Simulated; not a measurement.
A 97-atom cell of Co interstitial in polar orthorhombic ZrO2, charge +1, off equilibrium (a step of a relaxation). Method: PBE, PAW (plane waves to 420 eV). 2×2×2 shifted k-points, no spin polarisation. The relaxation began from host sites, with small random moves. Other starts of this defect can end lower.

```
97
Lattice="10.648 0.000 0.000 0.000 10.196 0.000 0.000 0.000 10.256" Properties=species:S:1:pos:R:3 pbc="T T T"
Zr     0.134     1.319     1.335
Zr     2.538     1.295     3.930
Zr     2.860     3.738     1.262
Zr     5.182     3.743     3.923
O      0.729     0.377     3.160
O      1.208     2.723     0.112
O      1.565     2.835     2.716
O      1.934     0.336     0.599
O      3.370     4.854     3.109
O      3.878     2.358     0.059
O      4.142     2.408     2.627
O      4.603     4.762     0.590
Zr     0.152     1.370     6.457
Zr     2.499     1.329     9.035
Zr     2.928     3.680     6.541
Zr     5.202     3.737     9.036
O      0.727     0.324     8.275
O      1.152     2.757     5.172
O      1.477     2.700     7.771
O      1.938     0.324     5.727
O      3.428     4.771     8.297
O      3.924     2.279     5.247
O      4.159     2.341     7.795
O      4.650     4.718     5.763
Zr     0.145     6.448     1.316
Zr     2.481     6.603     3.844
Zr     2.836     8.845     1.293
Zr     5.165     8.840     3.896
O      0.645     5.496     3.152
O      1.217     7.819     0.043
O      1.419     7.899     2.597
O      1.924     5.416     0.555
O      3.405     9.856     3.127
O      3.877     7.460     0.046
O      4.096     7.482     2.603
O      4.604     9.865     0.575
Zr     0.138     6.449     6.453
Zr     2.503     6.451     9.019
Zr     2.834     8.836     6.470
Zr     5.175     8.828     9.016
O      0.756     5.400     8.216
O      1.208     7.807     5.176
O      1.462     7.808     7.732
O      2.002     5.313     5.581
O      3.390     9.853     8.284
O      3.860     7.459     5.177
O      4.124     7.460     7.744
O      4.608     9.832     5.723
Zr     5.486     1.352     1.343
Zr     7.808     1.357     3.887
Zr     8.131     3.730     1.297
Zr    10.275     3.800     3.906
O      6.037     0.338     3.158
O      6.543     2.715     0.065
O      6.778     2.731     2.623
O      7.267     0.329     0.592
O      8.624     4.807     3.096
O      9.203     2.358     0.046
O      9.414     2.365     2.603
O      9.910     4.761     0.575
Zr     5.509     1.326     6.458
Zr     7.839     1.333     9.028
Zr     8.112     3.742     6.486
Zr    10.501     3.737     9.026
O      6.064     0.308     8.281
O      6.539     2.724     5.190
O      6.790     2.705     7.763
O      7.260     0.316     5.698
O      8.721     4.759     8.294
O      9.141     2.377     5.203
O      9.458     2.372     7.751
O      9.879     4.788     5.733
Zr     5.485     6.459     1.325
Zr     7.791     6.486     3.893
Zr     8.147     8.832     1.322
Zr    10.462     8.857     3.887
O      5.999     5.448     3.160
O      6.539     7.824     0.056
O      6.754     7.839     2.614
O      7.244     5.423     0.569
O      8.713     9.880     3.133
O      9.203     7.468     0.047
O      9.415     7.486     2.611
O      9.925     9.866     0.570
Zr     5.496     6.446     6.462
Zr     7.828     6.442     9.024
Zr     8.146     8.840     6.458
Zr    10.495     8.827     9.005
O      6.070     5.422     8.271
O      6.521     7.818     5.183
O      6.790     7.812     7.745
O      7.267     5.431     5.706
O      8.725     9.853     8.268
O      9.184     7.490     5.170
O      9.447     7.455     7.734
O      9.928     9.881     5.710
Co     1.990     4.055     4.118
```

Problem. Which atoms (counted from 1) feel the largest forces, and how much energy is released by the end of this relaxation?

Solution. 
```
atom     Fx     Fy     Fz  size (eV/Å)
----  -----  -----  -----  -----------
Co97   0.82  -0.40   0.47         1.03
Zr52  -0.55  -0.35   0.08         0.66
Zr2    0.07   0.46   0.10         0.48
O22    0.24  -0.29   0.14         0.40
Zr26   0.19   0.31   0.16         0.40
O7    -0.26  -0.14  -0.24         0.38
```
Relaxation lowers the energy by 0.097 eV.
